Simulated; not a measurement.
A constructed model of the (111)A surface of zinc-blende InAs, In-terminated, 2x2 O adatom at H3 (bottom of the slab: 3 H on 4 bottom sites)

The numbers are results of PBE (plane waves to 420 eV, PAW), not measurements.

Slab: 36 atoms, 14.1 Å thick at the start with caps and adatoms; k 3x3x1, smearing 0.025 eV, dipole-corrected; 8 atoms held, the rest relaxed from bulk-cut positions, with O starting about as far above the top In layer as the next As layer lies below it; held to the start's symmetry, so lower structures may exist; spin-polarised, ending with about 0.8 μB a cell, a value that depends on the mesh; orders that need a larger cell were not tried, no spin-orbit, no U. The slab shows no gap over 0.04 eV on its mesh. In PBE it is, or lies within 0.01 eV a 1x1 cell of, the lowest of the 2 structures of its composition computed so far; subsurface sites and larger cells were not tried.

```json
{
  "work_function_of_the_top_face": "4.17 eV",
  "energy_released_by_relaxation": "2.44 eV",
  "cost": "around 80 core-minutes (rough)"
}
```
